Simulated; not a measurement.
**CH3 on the 1x1 (10-10) surface of wurtzite GaN (cut with top plane Ga + N), one in a 1x1 cell, started at the site 'hollow Ga'**

Host crystal: wurtzite GaN, with a band gap (PBE, scalar-relativistic without spin-orbit coupling).

Calculation: PBE (plane waves to 420 eV, PAW).

Slab: 20 atoms, 9.3 Å thick at the start under the adsorbate (thin: gaps and levels are the slab's own); k 6x4x1, smearing 0.01 eV, dipole-corrected; 8 atoms held, the rest relaxed; no symmetry held; spin-polarised, ending with about 1.0 μB a cell; orders that need a larger cell were not tried, no spin-orbit, no U, no dispersion correction. At the end it is bonded to Ga. In PBE it is, or lies within 0.03 eV of, the lowest of the starts that converged.

* **adsorption energy against CH4(g) − ½ H2(g)**: 1.34 eV
* **gap of the slab on its k-mesh**: 0.27 eV
* **highest filled level below the top vacuum level**: 5.57 eV
* **change of the step from the bottom to the top vacuum level, against the clean slab**: -0.079 eV
* **energy released by relaxation**: 4.91 eV
* **height of the binding atom over the mean of the host atoms within 0.3 Å of the top one**: 1.926 Å
* **magnetic moment of the cell**: 1.00 μB
* **nearest host atoms of the binding atom**: Ga at 1.99 Å, N at 3.32 Å, N at 3.34 Å
* **largest move of a host atom**: 0.43 Å
* **note**: in the relaxation the adsorbate left its starting site by 1.6 Å
* **cost**: about 21 core-minutes (a rough figure)

A negative adsorption energy means that the adsorbate is more stable on the surface than in its reference.
